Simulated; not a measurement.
## Effect of Sn on a Ni site, symmetric start on NiO

Base system: an 8-atom supercell of NiO in the rock salt structure (space group Fm-3m, No. 225; a = 4.116 Å; ferromagnetic) at its relaxed geometry.

Modification: one Ni atom is replaced by Sn, atoms relaxed at fixed cell.

Method: PBEsol (PAW, no spin-orbit coupling). k-mesh 8×8×8 (Γ-centred); smearing 0.05 eV (Fermi–Dirac).

```json
[
 {"quantity": "pressure", "base": "0.1 GPa", "changed": "37.3 GPa", "shift": "+37.2 GPa"},
 {"quantity": "mean distance from the defect site to its nearest host atoms", "base": "2.06 Å", "changed": "2.06 Å", "shift": "0.00 Å"}
]
```

The cell is small, so the values are those of an ordered compound at a high defect concentration; dilute-limit values will differ. The defect started on the symmetric site and kept its symmetry, so it may sit on a saddle. Each O neighbour lies midway between Sn and its periodic image, and symmetry holds every atom in place: the unchanged distance follows from the fixed cell and doesn't show that Sn fits the Ni site. No Hubbard U is applied and the magnetic state is the run's own (Ni3SnO4 magnetic; NiO ferromagnetic); small cells can't hold the antiferromagnetic order that many such compounds have, so gaps and moments can be off. In its common phase, real NiO is an antiferromagnetic insulator at low temperature. The defect cell is spin-polarised and ends with 2.5 μB, a fractional moment that hangs on the mesh and smearing.
